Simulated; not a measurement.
Start from Mg2Ge in the anti-fluorite structure (space group Fm-3m, No. 225; a = 6.4212 Å). Axes: x, y, z lie along the cube axes.

Calculations: PBE, scalar-relativistic without spin-orbit coupling.

It is then changed as follows: a free-standing slab of 3 layers (9 atoms, 3 a layer) is cut normal to [111], with 15 Å of vacuum and the in-plane cell held at bulk.

Q: What happens to the excess energy per area of both faces, gap character and change of the spacing d23 from its bulk value of 0.927 Å?

A: The excess energy per area of both faces (slab less bulk energy over the cell's area: twice a surface energy) amounts to 1.12 J/m²; the gap character is indirect, Γ → M; the change of the spacing d23 from its bulk value of 0.927 Å is +11.2 %.

Slab and bulk use different k-meshes, which limits the precision of the excess energy. Stability against distortions was not tested. Labels are those of the standard path for the cell's own space group.
